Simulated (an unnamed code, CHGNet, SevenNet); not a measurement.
How the lattice parameter c of Ti₂Cu (I4/mmm, No. 139, 3 atoms in the cell; start mp-742) moves with the method

No measured value is used here.

```
level (code)   value (Å)
-------------  ---------
CHGNet 0.3.0       9.619
CHGNet-r²SCAN      9.222
SevenNet-l3i5     10.845
LDA (unnamed code)      10.477
PBE (unnamed code)      10.758
```

CHGNet 0.3.0, CHGNet-r²SCAN: the cell has another shape than the first-principles one, perhaps another minimum in the same group. CHGNet 0.3.0, CHGNet-r²SCAN, SevenNet-l3i5, LDA, PBE: the relaxation could not lower the start's symmetry, so the cell can be a saddle point above a distorted one. LDA, PBE: the run has no spin polarisation, so it can have missed a magnetic state. The unnamed code's density-functional and Hartree–Fock values are scalar-relativistic unless marked +SOC, with PAW data made under PBE.

Machine-learned potentials (CHGNet 0.3.0, CHGNet-r²SCAN, SevenNet-l3i5) are trained on DFT data: a solid inside that data is no test of them.

A start named mp-… is a Materials Project structure, which need not be a measured phase.

The unnamed code is a first-principles code.
